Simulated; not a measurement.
Structure of amorphous W$_{16}$O$_{46}$ (periodic cell):

```
W8O23
1.0
   10.10162     0.00000     0.00000
    0.00000    10.10162     0.00000
    0.00000     0.00000    10.10162
W O
16 46
Direct
  0.22047   0.24584   0.31907
  0.60208   0.17383   0.76338
  0.13259   0.46600   0.84377
  0.82921   0.42450   0.61574
  0.87656   0.05551   0.71922
  0.86249   0.74692   0.49941
  0.57552   0.28756   0.27249
  0.85528   0.23354   0.37070
  0.38172   0.58213   0.28733
  0.48612   0.46865   0.95786
  0.32613   0.79348   0.49181
  0.24033   0.15294   0.68038
  0.21715   0.90590   0.17241
  0.21861   0.81943   0.82820
  0.57300   0.97936   0.07350
  0.85076   0.86446   0.16721
  0.26204   0.00994   0.78928
  0.79358   0.77854   0.33224
  0.41445   0.57118   0.11047
  0.07564   0.42294   0.99520
  0.67646   0.35281   0.67551
  0.77129   0.30258   0.22325
  0.84698   0.44564   0.43984
  0.47004   0.83409   0.57248
  0.88165   0.24214   0.56542
  0.68711   0.06343   0.64378
  0.28691   0.61277   0.45802
  0.04972   0.09817   0.68385
  0.43025   0.17494   0.68847
  0.50779   0.46307   0.33890
  0.87834   0.73743   0.06010
  0.58446   0.11344   0.19215
  0.22548   0.19487   0.49948
  0.78582   0.62139   0.60873
  0.02461   0.90538   0.20902
  0.16103   0.88931   0.99075
  0.40756   0.22522   0.32238
  0.39117   0.94896   0.10748
  0.18985   0.30002   0.77001
  0.24616   0.41677   0.26936
  0.78132   0.00006   0.07065
  0.97370   0.45305   0.72673
  0.53042   0.31066   0.87458
  0.24069   0.73413   0.20235
  0.59874   0.57398   0.88966
  0.12437   0.66003   0.83280
  0.84914   0.06438   0.33828
  0.02163   0.69627   0.47255
  0.27393   0.91998   0.37201
  0.37452   0.76762   0.86368
  0.46354   0.73092   0.33388
  0.55490   0.37178   0.10917
  0.56742   0.04180   0.89544
  0.20323   0.11093   0.19957
  0.32099   0.48999   0.87601
  0.65794   0.24519   0.42805
  0.21027   0.81785   0.63402
  0.62808   0.82411   0.13300
  0.79933   0.18296   0.82726
  0.90058   0.93328   0.83476
  0.87484   0.90420   0.57912
  0.03261   0.26940   0.33516
```

Calculation: PBE, scalar-relativistic without spin-orbit coupling (plane waves to 420 eV, PAW). Neutral PBE cell, relaxed at the zone centre alone; sampling for pressure and energy: a 2×2×2 Γ-centred mesh; Fermi-Dirac width 0.02 eV; no spin polarisation. The usual formal charges leave 4 electrons over, so the level spacing at the Fermi energy parts defect or band states and needn't be the band gap.

A CHGNet melt-quench gave the starting glass, which DFT then relaxed. O atoms were pushed apart under 1.9 Å during the dynamics, to hinder bonds among them. The hot cell started wider than the set density and was brought back towards it in steps. It is the lowest in DFT energy of 2 quenches. It is a model cell: composition and starting density were chosen by hand, and all elements were melted together. No dispersion term was used. Its density started from a set value of 5.88 and ended at 5.92 g/cm³. Cooling (nominally 150 K/ps over its main leg) ran many orders faster than in experiment, which tends to leave more defects and strain. Values belong to this one cell and scatter from quench to quench. The volume was free in the relaxation, at fixed shape.

**Question.** Give the pressure, the energy against reference phases and the spacing of the highest filled and lowest empty levels.

**Answer.** 
```yaml
Pressure on a 2×2×2 Γ-centred mesh: 0.02 GPa
Largest force and stress component on that mesh (the relaxation ran on the zone centre alone): 0.33 eV/Å and 1.3 GPa
Energy relative to WO3 (P4/nmm) + bcc W (lowest mix at this level among the phases computed, not always the ambient ones): 0.142 eV/atom
Level spacing at the Fermi energy on a 2×2×2 Γ-centred mesh (PBE): within the smearing (under twice its width)
```

**Question.** At PBE and the zone centre, how localised are the states just below and above the Fermi level (participation number: the atoms over which a state spreads)?

**Answer.** The highest filled state is spread over 13.5 atoms' worth, largest on W3, with weights by element (charge in smoothed Voronoi cells) W 0.65, O 0.35. The lowest empty state is spread over 15.8 atoms' worth, largest on W13, with weights by element (charge in smoothed Voronoi cells) W 0.62, O 0.38.

The spare electrons fill defect levels or the bottom of the conduction band, and on the 2×2×2 mesh the levels at the Fermi energy are partly filled. At the zone centre alone, a spacing of 0.31 eV parts the filled levels from the empty ones.

Neighbours within W-W 3.04 Å, W-O 2.50 Å, O-O 1.58 Å count as bonded. Two cations that share two anions don't count as bonded, nor two that share one unless they lie closer than W-W 2.95 Å.

A PBE run at the zone centre alone started with 1 μB on atoms that lack a bond or may hold spare charge lost its moments; other starts weren't tried.
